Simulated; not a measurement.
CsPbI3: pressure series

Base system: CsPbI$_{3}$ in the cubic perovskite structure (space group Pm-3m, No. 221).

```yaml
crystal:
  lattice:
    - [6.39047, 0.00000, 0.00000]
    - [0.00000, 6.39047, 0.00000]
    - [0.00000, 0.00000, 6.39047]
  atoms:
    - { symbol: Cs, position: [0.00000, 0.00000, 0.00000] }
    - { symbol: Pb, position: [0.50000, 0.50000, 0.50000] }
    - { symbol: I, position: [0.00000, 0.50000, 0.50000] }
    - { symbol: I, position: [0.50000, 0.50000, 0.00000] }
    - { symbol: I, position: [0.50000, 0.00000, 0.50000] }
```

Cell and atoms are relaxed at each pressure.

Method: PBE, PAW, cutoff 420 eV, no SOC.

```csv
case,band gap,shortest interatomic distance
base,1.48 eV,6.038 bohr
pressure −2 GPa,(withheld),6.535 bohr
pressure −1 GPa,(withheld),6.207 bohr
pressure 3 GPa,0.98 eV,5.753 bohr
pressure 7 GPa,0.45 eV,5.536 bohr
pressure 15 GPa,zero,5.282 bohr
pressure 30 GPa,zero,5.016 bohr
pressure 50 GPa,zero,4.806 bohr
pressure 75 GPa,zero,4.635 bohr
pressure 100 GPa,zero,4.513 bohr
```

### Question
Fill in the withheld entries from the trend.

### Answer

- pressure −2 GPa, band gap: 1.84 eV
- pressure −1 GPa, band gap: 1.68 eV

A case with no gap was solved on a k-mesh chosen for an insulator, which is coarse for it. Spin-orbit coupling, missing from the scalar runs, can matter with I and Pb. Load acts through the strain it causes; cell and atoms are relaxed under it. Stability against distortions was not tested. Competing high-pressure phases were not computed. The final runs are not spin-polarised. Many cubic perovskites are stable only at high temperature; tilts and polar distortions were not tested. This is not the structure that CsPbI3 has at room temperature and ambient pressure. The zero or small gap of CsPbI3 under pressure 15 GPa, CsPbI3 under pressure 30 GPa, CsPbI3 under pressure 50 GPa and CsPbI3 under pressure 75 GPa can change with the level of theory.
